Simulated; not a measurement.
A run: Al2Se3 with a change (biaxial strain −1.24 %, plane normal [001], relaxed out of plane); Kohn–Sham DFT with the PBEsol functional, run with PAW and 420 eV plane waves, no spin-orbit coupling.

Input:

Input:
```yaml
crystal:
  lattice:
    - [6.6190944763, 0, 0]
    - [3.3095472382, 5.7622020863, 0]
    - [0, -3.7279109217, 6.3148747603]
  atoms:
    - { symbol: Al, position: [0.6370066085, 0.9176271715, 0.8721423445] }
    - { symbol: Al, position: [0.44536622, 0.9176271715, 0.3721423445] }
    - { symbol: Al, position: [0.2661688357, 0.6001857468, 0.8844875809] }
    - { symbol: Al, position: [0.1336454175, 0.6001857468, 0.3844875809] }
    - { symbol: Se, position: [0.9085874985, 0.0145438833, 0.0124485528] }
    - { symbol: Se, position: [0.0768686182, 0.0145438833, 0.5124485528] }
    - { symbol: Se, position: [0.5963928826, 0.645159332, 0.9851313942] }
    - { symbol: Se, position: [0.7584477854, 0.645159332, 0.4851313942] }
    - { symbol: Se, position: [0.2381999479, 0.3226838664, 0.9957901275] }
    - { symbol: Se, position: [0.4391161857, 0.3226838664, 0.4957901275] }
basis: { ecutwfc: 420, ecutrho_ratio: 4, xc_grid: 2, fft_grid_basis: typed }
kpoints: { mp_grid: { grid: [6, 6, 6] } }
hamiltonian:
  xc: pbesol
  dispersion: none
  pseudopotentials: { kind: paw }
scf: { occupations: { method: fermi_dirac, width: 0.05 } }
relax: { f_tol: 0.005, max_steps: 50, cell: { stress_tol: 0.01, fix: [a, b, gamma] } }
output: { forces: true, stress: true }
checkpoint: { write: state.ck, write_every: 1000 }
```

Output (explanatory and most iteration lines left out):

```
Relaxation: its limit of steps is 50 (relax.max_steps)
Pseudopotential: Al, paw, valence charge 3
Pseudopotential: Se, paw, valence charge 16
Crystal: 10 atoms, lattice volume = 240.853 Å³
Basis set: ecut = 420 eV, 4699 PW (Γ), exchange–correlation on 90×90×100 points (8 copies of the dense FFT grid, shifted against one another)
Bands: 65, of which v1, the nominal top of the filled ones, is band 54 counted from 1 (53 counted from 0)
Symmetry: 2 space group operations
Space group: Cc (ITA 9), of the structure as read, at distance tolerance 6.2e-5 Å
k-points: 68 of 216 (time reversal used)
Functional: x = pbesol(κ = 0.804, μ = 0.12345679012345678), c = pbesol(β = 0.046)
SCF iter   1: F=—  HF=-34651.434666 eV  |F-HF|=—  |Δ(HF+E_count)|=         —  Δρ=1.86e-3  dr2=1.10e-2  ethr=1.77e-3  ⟨swp⟩=7.3  Hψ=17991  notcnv=0  defer=24
SCF iter   2: F=—  HF=-34651.432393 eV  |F-HF|=—  |Δ(HF+E_count)|=   2.27e-3  Δρ=1.12e-3  dr2=3.48e-3  ethr=1.01e-5  ⟨swp⟩=3.0  Hψ=8775  notcnv=0  defer=39
SCF 1 converged in 7 iterations: F = -34651.432550 eV  dr2 = 5.21e-8
relax step   1: F+E_penalty+E_count = -34651.43254974 eV  Δ(F+E_penalty+E_count) = +0.000e0 eV  max|allowed force component| = 2.007e-1 eV/Å  Δτ_max = 0.0000 Å  P = +1.318 GPa  Ω = 240.853 Å³  fix = [a, b, gamma]  reactions: a +1.699, b +2.450 GPa; gamma +0.432 GPa/rad  (7 SCF iters, dr2 threshold 1.00e-7 eV, accepted)
[... steps on the carried basis left out ...]
relax step   5: F+E_penalty+E_count = -34651.45553823 eV  Δ(F+E_penalty+E_count) = -3.972e-5 eV  max|allowed force component| = 1.854e-3 eV/Å  Δτ_max = 0.0056 Å  P = +0.608 GPa  Ω = 240.441 Å³  energy of the carried Pulay correction = +5.825e-5 eV  fix = [a, b, gamma]  reactions: a +0.748, b +1.078 GPa; gamma +0.190 GPa/rad  (6 SCF iters, dr2 threshold 2.11e-9 eV, accepted)
Crystal: 10 atoms, lattice volume = 240.441 Å³
SCF iter   1: F=—  HF=-34651.455493 eV  |F-HF|=—  |Δ(HF+E_count)|=         —  Δρ=1.69e-6  dr2=2.22e-9  ethr=1.21e-7  ⟨swp⟩=3.0  Hψ=27895  notcnv=0
SCF iter   2: F=—  HF=-34651.455484 eV  |F-HF|=—  |Δ(HF+E_count)|=   8.72e-6  Δρ=9.09e-7  dr2=8.88e-10  ethr=2.06e-12  ⟨swp⟩=3.5  Hψ=11085  notcnv=0
SCF 6 converged in 6 iterations: F = -34651.455484 eV  dr2 = 6.88e-13
SCF converged after 6 iterations
Free energy (F): -34651.455484 eV
Internal energy: -34651.455484 eV  (E = F + TS)
E sigma→0 (E₀):  -34651.455484 eV
Fermi energy:    7.200566 eV
--- Forces (eV/Å), atoms counted from 1 ---
  atom   1  Al     0.00072423     0.00034365     0.00030958
  atom   2  Al    -0.00072423     0.00034365     0.00030958
  atom   3  Al     0.00048955     0.00095673    -0.00119728
  atom   4  Al    -0.00048955     0.00095673    -0.00119728
  atom   5  Se    -0.00082771    -0.00033981    -0.00100377
  atom   6  Se     0.00082771    -0.00033981    -0.00100377
  atom   7  Se     0.00091417    -0.00079996     0.00004138
  atom   8  Se    -0.00091417    -0.00079996     0.00004138
  atom   9  Se     0.00019593    -0.00016065     0.00185046
  atom  10  Se    -0.00019593    -0.00016065     0.00185046
--- Stress (GPa, compression-positive) ---
        0.932879      -0.000000      -0.000000
       -0.000000       0.892406      -0.005666
       -0.000000      -0.005666      -0.003838
  P = ⅓ Tr σ = 0.6071 GPa (6.071 kbar)
--- Relaxed structure (5 steps of the walk, 5 accepted, 1 SCFs on fresh bases) ---
  cell:  # Å, volume = 240.4411 Å³
    - [6.6190944763, -2.8717904582496303e-11, -1.6953082850991148e-11]
    - [3.309547238174997, 5.762201979413018, -0.0011097942531463256]
    - [-3.090398746433411e-14, -3.7291270909957346, 6.304798356615133]
  atoms:
    - { symbol: Al, position: [0.6368839701230384, 0.9174584066047307, 0.8722283953071749] }
    - { symbol: Al, position: [0.445657623272231, 0.9174584066047307, 0.37222839530717466] }
    - { symbol: Al, position: [0.26749215319295194, 0.599368870926619, 0.8833358716131839] }
    - { symbol: Al, position: [0.13313897588042925, 0.599368870926619, 0.383335871613184] }
    - { symbol: Se, position: [0.9094932218173063, 0.019217055301812763, 0.010903127476799977] }
    - { symbol: Se, position: [0.07128972288088098, 0.01921705530181289, 0.5109031274768001] }
    - { symbol: Se, position: [0.6012618203648394, 0.6411580149724748, 0.9872574062159967] }
    - { symbol: Se, position: [0.7575801646626857, 0.6411580149724749, 0.48725740621599684] }
    - { symbol: Se, position: [0.23319649189559916, 0.32299765219436277, 0.9962751992868443] }
    - { symbol: Se, position: [0.4438058559100382, 0.3229976521943628, 0.49627519928684444] }
```

Stability against distortions was not tested. The cell was made from Al₂Se₃ (space group Cc, No. 9) by this change: biaxial strain −1.24 %, plane normal [001], relaxed out of plane.
